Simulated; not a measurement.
Starting structure for a constructed model of the (111) surface of fcc Rh, a pseudomorphic layer of Ir in the other hollow (bottom of the slab: a bare face, its two planes held).

```yaml
crystal:
  lattice:
    - [2.70822, 0.00000, 0.00000]
    - [-1.35411, 2.34539, 0.00000]
    - [0.00000, 0.00000, 30.00000]
  atoms:
    - { symbol: Rh, position: [0.33333, 0.66667, 0.27404] }
    - { symbol: Rh, position: [0.66667, 0.33333, 0.34775] }
    - { symbol: Rh, position: [0.00000, 0.00000, 0.42145] }
    - { symbol: Rh, position: [0.33333, 0.66667, 0.49516] }
    - { symbol: Rh, position: [0.66667, 0.33333, 0.56887] }
    - { symbol: Rh, position: [0.00000, 0.00000, 0.64258] }
    - { symbol: Ir, position: [0.66667, 0.33333, 0.72596] }
```

Calculation: PBE (plane waves to 420 eV, PAW).

Slab: 7 atoms, 13.6 Å thick at the start with caps and adatoms (thin: gaps and levels are the slab's own); k 16x16x1, smearing 0.1 eV, dipole-corrected; 2 atoms held, the rest relaxed; held to the start's symmetry, so lower structures may exist; no spin, no spin-orbit, no U. Held atoms (counted from 1): 1, 2.

Task: Which atoms move most when this structure relaxes, how far, and what energy is gained?

Result: the energy falls by 0.27 eV. In PBE it lies 0.06 eV a 1x1 cell over the lowest computed structure of the same composition (a pseudomorphic layer of Ir in the host's stacking). Moves over a fifth of the largest (Å, atoms counted from 1):

| atom | Δx | Δy | Δz |
|---|---|---|---|
| Ir7 | 0.00 | 0.00 | -0.32 |

Path of the relaxation:

```csv
step,E − E_final (eV),largest force component (eV/Å)
1,0.272,1.380
2,0.015,0.208
3,0.006,0.190
4,0.000,0.007
5,0.000,0.007
```
